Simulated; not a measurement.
# Sn, element substitutions

Take Sn (space group I4_1/amd, No. 141; a = 5.947 Å, c = 3.212 Å) as the base.

Each row replaces one element on all its sites; cell and atoms are relaxed.

Level of theory: Kohn–Sham DFT with the PBE functional, run with PAW and 420 eV plane waves, no spin-orbit coupling.

Candidates:
(a) Sn → Zn
(b) Sn → Ti
(c) Sn → Ir

Base values:

The volume per atom comes out as 28.40 Å³.

Question: Order them by volume per atom, lowest first.

Answer: (c) Sn → Ir (16.22 Å³), (a) Sn → Zn (17.32 Å³), (b) Sn → Ti (17.46 Å³)

No phonon test of stability was made. As relaxed here, Zn, Ti and Ir are hypothetical phases, not in the database extracts checked. All final runs are without spin polarisation.
